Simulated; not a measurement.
Structure of amorphous silicon oxynitride (Si$_{27}$O$_{24}$N$_{20}$) (periodic cell): The frame is taken from the quench, at a set temperature of 300 K (mean kinetic temperature of the stretch 338 K), run with the CHGNet potential and a short-range wall. O and N atoms were pushed apart under 1.9 Å during the dynamics, to hinder bonds among them. The volume is set by the preparation, not predicted. It is a model cell: composition and starting density were chosen by hand, and all elements were melted together. The stretch lasted under a few ps.

```
CELL_PARAMETERS angstrom
      9.55099     0.00000     0.00000
      0.00000     9.55099     0.00000
      0.00000     0.00000     9.55099
ATOMIC_POSITIONS crystal
  Si 0.02983 0.98305 0.05006
  Si 0.46093 0.44127 0.56600
  Si 0.99262 0.63353 0.74628
  Si 0.64336 0.87992 0.70344
  Si 0.31785 0.88333 0.39015
  Si 0.61110 0.79448 0.36345
  Si 0.46565 0.69427 0.87586
  Si 0.76078 0.03182 0.21342
  Si 0.17997 0.06846 0.51311
  Si 0.61896 0.12157 0.89327
  Si 0.54177 0.22559 0.10994
  Si 0.24781 0.12056 0.21418
  Si 0.17998 0.41275 0.11035
  Si 0.89279 0.48838 0.02332
  Si 0.40241 0.64560 0.17637
  Si 0.67475 0.51644 0.23436
  Si 0.55822 0.21188 0.34761
  Si 0.89676 0.21758 0.86795
  Si 0.21929 0.74103 0.67937
  Si 0.92160 0.50556 0.46664
  Si 0.39388 0.37162 0.88115
  Si 0.70073 0.63878 0.64985
  Si 0.22425 0.63338 0.40989
  Si 0.97079 0.95719 0.73333
  Si 0.03317 0.25245 0.59323
  Si 0.34454 0.22120 0.60245
  Si 0.22650 0.81911 0.09574
  O  0.35748 0.53503 0.46401
  O  0.00980 0.29496 0.76163
  O  0.73748 0.20670 0.79648
  O  0.31444 0.49690 0.19306
  O  0.05292 0.80642 0.05041
  O  0.61015 0.50060 0.61699
  O  0.31280 0.04364 0.63643
  O  0.74176 0.86708 0.26879
  O  0.93509 0.03276 0.17634
  O  0.47708 0.52004 0.90074
  O  0.80907 0.92893 0.71764
  O  0.75243 0.56438 0.08345
  O  0.92233 0.33709 0.49794
  O  0.15728 0.26820 0.19889
  O  0.15176 0.58096 0.70934
  O  0.87697 0.32495 0.99908
  O  0.04303 0.51175 0.10504
  O  0.92004 0.57090 0.88299
  O  0.79398 0.53079 0.35905
  O  0.35335 0.76946 0.77099
  O  0.24343 0.37458 0.96177
  O  0.71039 0.12381 0.34751
  O  0.07764 0.55763 0.40148
  O  0.55974 0.99325 0.79548
  N  0.48784 0.23883 0.94240
  N  0.38121 0.74994 0.03038
  N  0.61419 0.34527 0.21232
  N  0.06398 0.80618 0.74606
  N  0.55497 0.64398 0.25341
  N  0.67232 0.08805 0.06617
  N  0.19003 0.25156 0.51612
  N  0.01881 0.06942 0.59422
  N  0.25955 0.74676 0.26567
  N  0.20346 0.00654 0.07801
  N  0.42621 0.15868 0.23345
  N  0.20608 0.01673 0.34922
  N  0.37425 0.36444 0.70673
  N  0.62946 0.72749 0.79544
  N  0.87753 0.59125 0.61967
  N  0.97515 0.05053 0.89393
  N  0.49082 0.27499 0.49688
  N  0.23234 0.77580 0.51282
  N  0.48194 0.90074 0.36564
  N  0.65246 0.77648 0.54661
```

All values below come from PBE, scalar-relativistic without spin-orbit coupling (plane waves to 420 eV, PAW). Sampling: the zone centre alone; Fermi-Dirac width 0.02 eV; no spin polarisation.

Q: What static pressure (without the ions' kinetic part) does the frame have on this sampling and cutoff?

A: 4.95 GPa

Q: Give the DFT forces beside those of the CHGNet potential, and the mean absolute difference of the components.

A: 
```json
[
 {"atom": "Si1", "Fx": "-0.05", "Fy": "-1.18", "Fz": "-1.62", "Fx CHGNet": "0.25", "Fy CHGNet": "-0.98", "Fz CHGNet": "-1.61"},
 {"atom": "Si2", "Fx": "0.08", "Fy": "-0.61", "Fz": "-0.07", "Fx CHGNet": "-0.22", "Fy CHGNet": "-0.31", "Fz CHGNet": "0.02"},
 {"atom": "Si3", "Fx": "0.82", "Fy": "1.00", "Fz": "0.54", "Fx CHGNet": "0.57", "Fy CHGNet": "0.82", "Fz CHGNet": "0.59"},
 {"atom": "Si4", "Fx": "2.41", "Fy": "-0.71", "Fz": "-0.91", "Fx CHGNet": "2.09", "Fy CHGNet": "-0.92", "Fz CHGNet": "-0.56"},
 {"atom": "Si5", "Fx": "0.13", "Fy": "-1.74", "Fz": "-1.05", "Fx CHGNet": "0.17", "Fy CHGNet": "-1.18", "Fz CHGNet": "-0.69"},
 {"atom": "Si6", "Fx": "1.66", "Fy": "0.53", "Fz": "0.05", "Fx CHGNet": "1.19", "Fy CHGNet": "0.23", "Fz CHGNet": "0.22"},
 {"atom": "Si7", "Fx": "0.90", "Fy": "-0.80", "Fz": "-0.09", "Fx CHGNet": "0.72", "Fy CHGNet": "-0.81", "Fz CHGNet": "-0.14"},
 {"atom": "Si8", "Fx": "1.31", "Fy": "-2.21", "Fz": "-0.68", "Fx CHGNet": "1.03", "Fy CHGNet": "-1.59", "Fz CHGNet": "-0.51"},
 {"atom": "Si9", "Fx": "-2.38", "Fy": "0.14", "Fz": "1.57", "Fx CHGNet": "-0.93", "Fy CHGNet": "-0.14", "Fz CHGNet": "1.36"},
 {"atom": "Si10", "Fx": "0.94", "Fy": "0.05", "Fz": "-0.16", "Fx CHGNet": "0.61", "Fy CHGNet": "0.12", "Fz CHGNet": "-0.12"},
 {"atom": "Si11", "Fx": "-0.32", "Fy": "-1.56", "Fz": "-0.91", "Fx CHGNet": "0.01", "Fy CHGNet": "-1.37", "Fz CHGNet": "-0.36"},
 {"atom": "Si12", "Fx": "1.54", "Fy": "0.77", "Fz": "-1.55", "Fx CHGNet": "0.94", "Fy CHGNet": "0.38", "Fz CHGNet": "-1.21"},
 {"atom": "Si13", "Fx": "1.05", "Fy": "0.10", "Fz": "1.91", "Fx CHGNet": "1.09", "Fy CHGNet": "0.32", "Fz CHGNet": "1.75"},
 {"atom": "Si14", "Fx": "0.31", "Fy": "1.70", "Fz": "0.47", "Fx CHGNet": "0.25", "Fy CHGNet": "1.45", "Fz CHGNet": "0.39"},
 {"atom": "Si15", "Fx": "-1.99", "Fy": "0.22", "Fz": "0.37", "Fx CHGNet": "-1.87", "Fy CHGNet": "0.20", "Fz CHGNet": "0.15"},
 {"atom": "Si16", "Fx": "1.21", "Fy": "-1.57", "Fz": "-1.57", "Fx CHGNet": "0.94", "Fy CHGNet": "-1.37", "Fz CHGNet": "-1.16"},
 {"atom": "Si17", "Fx": "0.16", "Fy": "0.73", "Fz": "0.40", "Fx CHGNet": "0.26", "Fy CHGNet": "0.67", "Fz CHGNet": "0.14"},
 {"atom": "Si18", "Fx": "0.69", "Fy": "-0.59", "Fz": "-0.55", "Fx CHGNet": "0.92", "Fy CHGNet": "-0.78", "Fz CHGNet": "-0.64"},
 {"atom": "Si19", "Fx": "-2.32", "Fy": "-0.07", "Fz": "2.09", "Fx CHGNet": "-1.75", "Fy CHGNet": "-0.11", "Fz CHGNet": "1.76"},
 {"atom": "Si20", "Fx": "0.46", "Fy": "0.17", "Fz": "0.07", "Fx CHGNet": "0.30", "Fy CHGNet": "0.20", "Fz CHGNet": "-0.03"},
 {"atom": "Si21", "Fx": "-0.59", "Fy": "1.31", "Fz": "-1.05", "Fx CHGNet": "-0.39", "Fy CHGNet": "1.29", "Fz CHGNet": "-0.77"},
 {"atom": "Si22", "Fx": "0.04", "Fy": "-0.15", "Fz": "-0.30", "Fx CHGNet": "0.08", "Fy CHGNet": "0.06", "Fz CHGNet": "-0.25"},
 {"atom": "Si23", "Fx": "0.47", "Fy": "-0.47", "Fz": "-0.45", "Fx CHGNet": "0.75", "Fy CHGNet": "-0.41", "Fz CHGNet": "-0.31"},
 {"atom": "Si24", "Fx": "1.15", "Fy": "1.09", "Fz": "0.05", "Fx CHGNet": "0.79", "Fy CHGNet": "0.88", "Fz CHGNet": "0.08"},
 {"atom": "Si25", "Fx": "-1.46", "Fy": "-0.58", "Fz": "1.98", "Fx CHGNet": "-1.04", "Fy CHGNet": "-0.26", "Fz CHGNet": "1.78"},
 {"atom": "Si26", "Fx": "1.02", "Fy": "0.10", "Fz": "0.00", "Fx CHGNet": "0.77", "Fy CHGNet": "0.09", "Fz CHGNet": "0.03"},
 {"atom": "Si27", "Fx": "-2.02", "Fy": "2.08", "Fz": "-0.61", "Fx CHGNet": "-1.55", "Fy CHGNet": "1.56", "Fz CHGNet": "-0.30"},
 {"atom": "O28", "Fx": "0.19", "Fy": "0.07", "Fz": "0.56", "Fx CHGNet": "0.16", "Fy CHGNet": "-0.15", "Fz CHGNet": "0.35"},
 {"atom": "O29", "Fx": "-0.45", "Fy": "0.25", "Fz": "-0.91", "Fx CHGNet": "-0.37", "Fy CHGNet": "0.29", "Fz CHGNet": "-0.65"},
 {"atom": "O30", "Fx": "0.41", "Fy": "-0.51", "Fz": "0.74", "Fx CHGNet": "0.20", "Fy CHGNet": "-0.46", "Fz CHGNet": "0.78"},
 {"atom": "O31", "Fx": "-0.56", "Fy": "-0.32", "Fz": "-1.03", "Fx CHGNet": "-0.60", "Fy CHGNet": "-0.38", "Fz CHGNet": "-1.02"},
 {"atom": "O32", "Fx": "1.26", "Fy": "-0.22", "Fz": "0.15", "Fx CHGNet": "0.93", "Fy CHGNet": "-0.29", "Fz CHGNet": "0.28"},
 {"atom": "O33", "Fx": "-0.51", "Fy": "-0.36", "Fz": "-0.52", "Fx CHGNet": "-0.15", "Fy CHGNet": "-0.36", "Fz CHGNet": "-0.32"},
 {"atom": "O34", "Fx": "0.17", "Fy": "1.91", "Fz": "-1.51", "Fx CHGNet": "-0.08", "Fy CHGNet": "1.68", "Fz CHGNet": "-1.23"},
 {"atom": "O35", "Fx": "-0.37", "Fy": "-0.15", "Fz": "0.00", "Fx CHGNet": "-0.28", "Fy CHGNet": "-0.26", "Fz CHGNet": "-0.06"},
 {"atom": "O36", "Fx": "-2.37", "Fy": "0.90", "Fz": "1.51", "Fx CHGNet": "-2.19", "Fy CHGNet": "0.87", "Fz CHGNet": "1.37"},
 {"atom": "O37", "Fx": "-0.25", "Fy": "1.56", "Fz": "0.47", "Fx CHGNet": "-0.21", "Fy CHGNet": "1.25", "Fz CHGNet": "0.38"},
 {"atom": "O38", "Fx": "-2.27", "Fy": "-0.57", "Fz": "-0.52", "Fx CHGNet": "-1.39", "Fy CHGNet": "-0.10", "Fz CHGNet": "-0.52"},
 {"atom": "O39", "Fx": "0.46", "Fy": "-1.11", "Fz": "1.17", "Fx CHGNet": "0.41", "Fy CHGNet": "-0.88", "Fz CHGNet": "1.16"},
 {"atom": "O40", "Fx": "0.00", "Fy": "0.60", "Fz": "-0.43", "Fx CHGNet": "-0.13", "Fy CHGNet": "0.47", "Fz CHGNet": "-0.34"},
 {"atom": "O41", "Fx": "-0.09", "Fy": "-0.40", "Fz": "-0.04", "Fx CHGNet": "-0.12", "Fy CHGNet": "-0.14", "Fz CHGNet": "0.03"},
 {"atom": "O42", "Fx": "1.12", "Fy": "-1.07", "Fz": "-0.65", "Fx CHGNet": "0.82", "Fy CHGNet": "-1.00", "Fz CHGNet": "-0.52"},
 {"atom": "O43", "Fx": "0.05", "Fy": "-1.58", "Fz": "0.19", "Fx CHGNet": "-0.06", "Fy CHGNet": "-1.52", "Fz CHGNet": "0.17"},
 {"atom": "O44", "Fx": "0.12", "Fy": "-0.53", "Fz": "0.72", "Fx CHGNet": "-0.04", "Fy CHGNet": "-0.45", "Fz CHGNet": "0.64"},
 {"atom": "O45", "Fx": "0.10", "Fy": "0.92", "Fz": "-1.25", "Fx CHGNet": "0.10", "Fy CHGNet": "0.72", "Fz CHGNet": "-1.15"},
 {"atom": "O46", "Fx": "-0.59", "Fy": "0.18", "Fz": "-0.62", "Fx CHGNet": "-0.34", "Fy CHGNet": "0.14", "Fz CHGNet": "-0.58"},
 {"atom": "O47", "Fx": "1.19", "Fy": "-0.37", "Fz": "-0.06", "Fx CHGNet": "0.92", "Fy CHGNet": "-0.14", "Fz CHGNet": "-0.09"},
 {"atom": "O48", "Fx": "0.13", "Fy": "-0.15", "Fz": "-1.16", "Fx CHGNet": "0.11", "Fy CHGNet": "-0.22", "Fz CHGNet": "-1.24"},
 {"atom": "O49", "Fx": "-0.96", "Fy": "0.77", "Fz": "0.63", "Fx CHGNet": "-0.73", "Fy CHGNet": "0.55", "Fz CHGNet": "0.53"},
 {"atom": "O50", "Fx": "-2.22", "Fy": "-1.12", "Fz": "0.45", "Fx CHGNet": "-1.92", "Fy CHGNet": "-0.94", "Fz CHGNet": "0.37"},
 {"atom": "O51", "Fx": "-0.89", "Fy": "1.11", "Fz": "-0.03", "Fx CHGNet": "-0.72", "Fy CHGNet": "0.89", "Fz CHGNet": "0.02"},
 {"atom": "N52", "Fx": "0.80", "Fy": "-0.96", "Fz": "-0.05", "Fx CHGNet": "0.83", "Fy CHGNet": "-1.01", "Fz CHGNet": "0.08"},
 {"atom": "N53", "Fx": "0.51", "Fy": "-0.89", "Fz": "-0.05", "Fx CHGNet": "0.52", "Fy CHGNet": "-0.74", "Fz CHGNet": "-0.05"},
 {"atom": "N54", "Fx": "0.34", "Fy": "1.60", "Fz": "2.16", "Fx CHGNet": "0.13", "Fy CHGNet": "1.44", "Fz CHGNet": "1.72"},
 {"atom": "N55", "Fx": "-1.05", "Fy": "0.36", "Fz": "-0.04", "Fx CHGNet": "-1.05", "Fy CHGNet": "0.38", "Fz CHGNet": "-0.20"},
 {"atom": "N56", "Fx": "1.70", "Fy": "0.52", "Fz": "2.30", "Fx CHGNet": "1.46", "Fy CHGNet": "0.77", "Fz CHGNet": "1.97"},
 {"atom": "N57", "Fx": "-1.44", "Fy": "1.01", "Fz": "-0.76", "Fx CHGNet": "-1.22", "Fy CHGNet": "0.83", "Fz CHGNet": "-0.69"},
 {"atom": "N58", "Fx": "1.36", "Fy": "0.19", "Fz": "-0.19", "Fx CHGNet": "1.04", "Fy CHGNet": "0.16", "Fz CHGNet": "-0.09"},
 {"atom": "N59", "Fx": "0.10", "Fy": "-1.19", "Fz": "0.32", "Fx CHGNet": "-0.17", "Fy CHGNet": "-1.18", "Fz CHGNet": "0.20"},
 {"atom": "N60", "Fx": "1.13", "Fy": "-0.99", "Fz": "-1.16", "Fx CHGNet": "0.74", "Fy CHGNet": "-0.63", "Fz CHGNet": "-0.95"},
 {"atom": "N61", "Fx": "2.26", "Fy": "0.00", "Fz": "1.05", "Fx CHGNet": "1.78", "Fy CHGNet": "0.11", "Fz CHGNet": "0.74"},
 {"atom": "N62", "Fx": "0.07", "Fy": "0.36", "Fz": "-1.01", "Fx CHGNet": "0.10", "Fy CHGNet": "0.42", "Fz CHGNet": "-0.81"},
 {"atom": "N63", "Fx": "-0.07", "Fy": "-0.81", "Fz": "1.94", "Fx CHGNet": "-0.44", "Fy CHGNet": "-0.45", "Fz CHGNet": "1.20"},
 {"atom": "N64", "Fx": "-0.36", "Fy": "-0.74", "Fz": "-0.12", "Fx CHGNet": "-0.33", "Fy CHGNet": "-0.84", "Fz CHGNet": "-0.32"},
 {"atom": "N65", "Fx": "-0.77", "Fy": "-1.02", "Fz": "1.74", "Fx CHGNet": "-0.69", "Fy CHGNet": "-0.88", "Fz CHGNet": "1.60"},
 {"atom": "N66", "Fx": "-1.13", "Fy": "0.43", "Fz": "-0.48", "Fx CHGNet": "-0.87", "Fy CHGNet": "0.34", "Fz CHGNet": "-0.63"},
 {"atom": "N67", "Fx": "-0.85", "Fy": "1.18", "Fz": "-0.23", "Fx CHGNet": "-0.79", "Fy CHGNet": "1.18", "Fz CHGNet": "-0.18"},
 {"atom": "N68", "Fx": "-0.54", "Fy": "-0.60", "Fz": "0.52", "Fx CHGNet": "-0.51", "Fy CHGNet": "-0.35", "Fz CHGNet": "0.33"},
 {"atom": "N69", "Fx": "0.56", "Fy": "1.54", "Fz": "-0.41", "Fx CHGNet": "0.46", "Fy CHGNet": "1.23", "Fz CHGNet": "-0.64"},
 {"atom": "N70", "Fx": "-1.15", "Fy": "1.81", "Fz": "0.27", "Fx CHGNet": "-0.97", "Fy CHGNet": "0.97", "Fz CHGNet": "0.29"},
 {"atom": "N71", "Fx": "-0.38", "Fy": "0.70", "Fz": "-1.56", "Fx CHGNet": "-0.34", "Fy CHGNet": "0.63", "Fz CHGNet": "-1.54"}
]
```
(forces in eV/Å)
Mean absolute difference 0.189 eV/Å against an r.m.s. DFT component of 1.01 eV/Å.
